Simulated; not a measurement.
Band offsets of ZnSe less BeTe at a (110) junction, both in the zinc blende type on the lattice of ZnSe, plain interfaces, from a 9/7 superlattice relaxed at PBE. Every level ran on that geometry; hybrids on coarser meshes.

Methods: PBE (plane waves to 420 eV, PAW); r2SCAN (plane waves to 500 eV, PAW); HSE06 (plane waves to 420 eV, PAW); HSE06 with spin-orbit coupling (plane waves to 420 eV, PAW). Geometries and values that name no level are of the first. Values not marked SOC have no spin–orbit coupling. Its k-point mesh 6×4×1, Fermi–Dirac width 0.01 eV. HSE06 ran on meshes of its own (5×4×5, 4×3×1, 4×3×4); its edges and gaps are taken over the mesh and over extra points off it, mostly where PBE has its edges.

| level | valence offset (eV) | conduction offset (eV) | alignment |
|---|---|---|---|
| PBE | -0.63 | -1.45 | type II |
| r2SCAN | -0.72 | -1.32 | type II |
| HSE06 edges, PBE line-up | ___ | ___ | ___ |
| HSE06 | ___ | ___ | – |
| HSE06+SOC | ___ | ___ | ___ |

Task: Some entries are withheld; supply them.

Result: 
- HSE06 edges, PBE line-up, valence offset (eV): -0.81
- HSE06 edges, PBE line-up, conduction offset (eV): -1.20
- HSE06 edges, PBE line-up, alignment: type II
- HSE06, valence offset (eV): -0.85
- HSE06, conduction offset (eV): -1.24
- HSE06+SOC, valence offset (eV): -0.98
- HSE06+SOC, conduction offset (eV): -1.24
- HSE06+SOC, alignment: type II

Against the last row, PBE's valence offset differs by +0.35 eV and its conduction offset by -0.21 eV (PBE less that row).
